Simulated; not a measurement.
The parent structure is SiSe2 (space group Ibam, No. 72; made of chains).

```
SiSe2
1.0
   -3.30744     5.63456     2.96628
    3.30744    -5.63456     2.96628
    3.30744     5.63456    -2.96628
Se Si
4 2
Direct
  0.39015   0.31084   0.70100
  0.89015   0.18916   0.07931
  0.10985   0.81084   0.92069
  0.60985   0.68916   0.29900
  0.25000   0.25000   0.00000
  0.75000   0.75000   0.00000
```

Cartesian axes are those of the cell as printed.

Method: PBE, PAW, 420 eV (scalar-relativistic without spin-orbit coupling).

Strains are applied to the cell and any free atomic positions relax; under biaxial strain the out-of-plane vector relaxes too.

One change was made to it. Results:

```
quantity                          base    after
-----------------------------  -------  -------
band gap                       2.21 eV  2.26 eV
shortest interatomic distance  2.302 Å  2.306 Å
```

Problem. Name the change that was made.
(A) biaxial strain −4.58 %, plane normal [001], relaxed out of plane
(B) strain tensor (xx, yy, zz, yz, xz, xy) = (+1.14, +0.56, +1.01, +0.93, +0.23, +0.10) %
(C) biaxial strain −1.25 %, plane normal [001], relaxed out of plane

Solution. B, strain tensor (xx, yy, zz, yz, xz, xy) = (+1.14, +0.56, +1.01, +0.93, +0.23, +0.10) %. For comparison, the band gap in the other runs: biaxial strain −1.25 %, plane normal [001], relaxed out of plane gives 2.18 eV; biaxial strain −4.58 %, plane normal [001], relaxed out of plane gives 2.07 eV.

A biaxial case was relaxed in a doubled cell and then solved in the primitive one. Whether these cells are dynamically stable was not tested. No dispersion term is included, though the crystal is made of layers, chains or molecules, so its spacings can come out too wide.
